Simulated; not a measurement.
Band offset of GaP/GaP0.5As0.5 (0001) on GaP by the potential line-up, from a (0001) superlattice of 6 layers of GaP and 6 of GaP0.5As0.5 (both in the wurtzite type), in-plane lattice that of GaP; the cell holds Ga48P36As12 (GaP held in this type, which need not be the stable form; the alloy is one fixed pattern in a 16-atom cell, repeated, and so ordered). Offsets are the edge of GaP0.5As0.5 less that of GaP.

Methods: PBE (plane waves to 420 eV, PAW); HSE06 (plane waves to 420 eV, PAW). Geometries and values that name no level are of the first. Spin–orbit coupling is left out; PBE gaps are too small against experiment. Its k-point mesh 5×5×1, Fermi–Dirac width 0.01 eV. HSE06 ran on meshes of its own (6×6×3, 3×3×3); its edges and gaps are taken over the mesh and over extra points off it, mostly where PBE has its edges.

| quantity (eV) | GaP | GaP0.5As0.5 |
|---|---|---|
| valence edge over the bulk's mean potential (HSE06) | 3.036 | 2.534 |
| conduction edge over the same (HSE06) | 5.113 | 4.208 |

In the superlattice the mean electrostatic potential energy in GaP0.5As0.5 lies +0.891 eV against that in GaP (PBE).

Work out the offsets.

Valence: 2.534 − (3.036) + (+0.891) = +0.389 eV. Conduction: 4.208 − (5.113) + (+0.891) = -0.014 eV.
